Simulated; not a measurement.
Consider this model of liquid or glassy (it is in mid-quench) Zr$_{6}$Si$_{16}$O$_{44}$. The frame is taken from the quench, at a set temperature of 1485 K (mean kinetic temperature of the ramp that ends there 1617 K), run with the CHGNet potential and a short-range wall. O atoms were pushed apart under 1.9 Å during the dynamics, to hinder bonds among them. The volume is set by the preparation, not predicted. It is a model cell: composition and starting density were chosen by hand, and all elements were melted together. The stretch lasted under a few ps.

```
CELL_PARAMETERS angstrom
      9.72967     0.00000     0.00000
      0.00000     9.72967     0.00000
      0.00000     0.00000     9.72967
ATOMIC_POSITIONS crystal
  Zr 0.07341 0.29893 0.87665
  Zr 0.82954 0.17728 0.21586
  Zr 0.04684 0.34235 0.48537
  Zr 0.85312 0.53976 0.16677
  Zr 0.58897 0.85804 0.24311
  Zr 0.27197 0.05120 0.65991
  Si 0.98866 0.71844 0.90477
  Si 0.70103 0.38975 0.94264
  Si 0.08012 0.91472 0.14801
  Si 0.47586 0.59451 0.05397
  Si 0.18080 0.69947 0.64404
  Si 0.29757 0.03509 0.96030
  Si 0.03731 0.75512 0.41294
  Si 0.75701 0.47872 0.63477
  Si 0.83720 0.01234 0.49185
  Si 0.25457 0.38995 0.18969
  Si 0.50914 0.36347 0.54827
  Si 0.46695 0.16118 0.29502
  Si 0.35041 0.49732 0.76186
  Si 0.59426 0.60917 0.45521
  Si 0.57036 0.09786 0.87753
  Si 0.84544 0.99243 0.79672
  O  0.37353 0.50492 0.15503
  O  0.62677 0.17713 0.23308
  O  0.52378 0.76782 0.40689
  O  0.59740 0.25801 0.89505
  O  0.04442 0.80624 0.02858
  O  0.77952 0.02928 0.64335
  O  0.17540 0.41847 0.32913
  O  0.12658 0.86570 0.30485
  O  0.11237 0.66440 0.79831
  O  0.70683 0.62597 0.58609
  O  0.92127 0.59613 0.98287
  O  0.81656 0.35869 0.06276
  O  0.95460 0.11856 0.83016
  O  0.20994 0.03107 0.10560
  O  0.93270 0.44435 0.62004
  O  0.92224 0.83865 0.80177
  O  0.47573 0.40184 0.70864
  O  0.07504 0.63989 0.52306
  O  0.14078 0.21684 0.58837
  O  0.50652 0.75616 0.09676
  O  0.19811 0.41997 0.77457
  O  0.17378 0.36460 0.04050
  O  0.48545 0.50272 0.44577
  O  0.61692 0.48690 0.04762
  O  0.22422 0.84589 0.58351
  O  0.73908 0.95585 0.35902
  O  0.21024 0.15306 0.85238
  O  0.46329 0.07643 0.72545
  O  0.45201 0.21829 0.46538
  O  0.33596 0.24869 0.23159
  O  0.76032 0.45811 0.79801
  O  0.68169 0.35214 0.55931
  O  0.27720 0.92409 0.83805
  O  0.92340 0.33847 0.29549
  O  0.70417 0.59276 0.32362
  O  0.93724 0.87744 0.48925
  O  0.91493 0.14730 0.42629
  O  0.98494 0.63854 0.30565
  O  0.95561 0.01632 0.14635
  O  0.43622 0.99877 0.30430
  O  0.40660 0.57491 0.91115
  O  0.32252 0.62196 0.64892
  O  0.46669 0.07861 0.00445
  O  0.70358 0.99406 0.89150
```

Level of theory: PBE, scalar-relativistic without spin-orbit coupling (plane waves to 420 eV, PAW). Sampling: the zone centre alone; Fermi-Dirac width 0.1 eV; no spin polarisation.

Task: What static pressure (without the ions' kinetic part) does the frame have on this sampling and cutoff?

Result: -1.06 GPa

Task: List the forces that the calculation returns.

Result: 
```csv
atom,Fx,Fy,Fz
Zr1,0.81,-0.36,-0.43
Zr2,1.71,-1.06,2.00
Zr3,-1.70,1.56,-3.81
Zr4,0.64,0.01,6.14
Zr5,-1.03,2.90,5.31
Zr6,0.29,-2.02,1.11
Si7,2.86,2.50,-3.84
Si8,-1.53,-1.34,-2.09
Si9,2.84,1.12,1.01
Si10,-0.61,-1.56,1.85
Si11,-1.92,0.98,1.11
Si12,-0.80,0.54,0.38
Si13,-1.15,3.53,-2.08
Si14,5.43,-1.99,0.74
Si15,1.14,-2.26,-3.35
Si16,1.29,-0.40,-0.11
Si17,0.75,-2.43,-2.47
Si18,-1.08,0.64,0.60
Si19,-2.03,2.25,2.21
Si20,4.99,8.62,-3.45
Si21,-1.93,-0.99,-3.21
Si22,1.51,0.42,-0.41
O23,0.48,1.22,0.30
O24,-0.87,0.85,0.01
O25,0.91,-2.47,0.90
O26,2.85,2.52,0.57
O27,1.57,0.62,1.82
O28,-0.34,-0.11,1.13
O29,-0.84,0.30,1.15
O30,-0.62,-1.29,-0.43
O31,-0.87,0.84,0.12
O32,-1.82,0.52,-0.36
O33,-1.81,-1.71,0.45
O34,1.04,-2.72,-1.78
O35,-1.46,0.18,0.42
O36,0.12,-1.96,-1.39
O37,-2.36,-0.11,-0.15
O38,-1.86,0.60,0.46
O39,-0.85,-0.41,-0.99
O40,1.91,-0.18,2.28
O41,2.27,-2.81,1.65
O42,-0.32,-2.98,-2.12
O43,1.65,0.16,-0.44
O44,-1.30,-0.26,1.04
O45,-4.37,-5.90,1.52
O46,-0.55,2.74,0.34
O47,-0.25,3.07,0.30
O48,-0.12,1.22,-0.25
O49,1.94,0.01,0.88
O50,1.93,0.84,1.61
O51,0.96,1.96,1.05
O52,1.89,-1.03,-0.63
O53,-1.20,-0.48,3.41
O54,-1.61,-0.39,-0.71
O55,0.26,-0.42,0.36
O56,-0.99,2.21,-1.63
O57,0.46,-0.15,-1.95
O58,1.40,-1.83,0.26
O59,-0.80,-0.38,0.51
O60,-2.30,-0.44,-3.21
O61,-3.54,2.77,0.50
O62,1.13,-0.46,-0.90
O63,-1.33,-0.87,-4.61
O64,2.59,-2.64,0.85
O65,-3.03,-1.77,0.15
O66,-0.42,0.47,0.35
```
(forces in eV/Å)
